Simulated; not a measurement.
# Antifluorite Li2Se

The numbers are results of PBE (plane waves, PAW), not measurements.

Numerical settings: plane-wave cutoff 520 eV, 10×10×10 k mesh, Fermi–Dirac smearing 0.01 eV, scalar-relativistic PAW data made under PBE.

Cell: measured lattice: a = b = c = 6.0019 Å, α = β = γ = 90.00°.

- band gap: 2.98 eV (indirect)
- smallest direct gap on the k points sampled: 3.39 eV

Note: cell and atoms aren't relaxed at this level.

Spin–orbit coupling is not included.

Static lattice: no zero-point or thermal effects.
